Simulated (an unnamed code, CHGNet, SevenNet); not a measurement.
# LaOF (P4/nmm, No. 129, 6 atoms in the cell; start mp-7100): properties by level of theory

```csv
level (code),lattice constant a (Å),c axis length (Å)
CHGNet 0.3.0,4.092,5.855
CHGNet-r²SCAN,___,5.817
SevenNet-0,4.097,5.850
SevenNet-l3i5,4.092,5.858
PBEsol (unnamed code),___,5.778
```

Problem. Fill in the missing entries.

Solution. 
- CHGNet-r²SCAN, lattice constant a (Å): 4.072
- PBEsol (unnamed code), lattice constant a (Å): 4.040

Caveats: the relaxation could not lower the start's symmetry, so the cell can be a saddle point above a distorted one (CHGNet 0.3.0, CHGNet-r²SCAN, SevenNet-0, SevenNet-l3i5, PBEsol). The unnamed code's density-functional and Hartree–Fock values are scalar-relativistic unless marked +SOC, with PAW data made under PBE.

The computed numbers hold no vibrational or temperature effects.

A start named mp-… is a Materials Project structure, which need not be a measured phase.
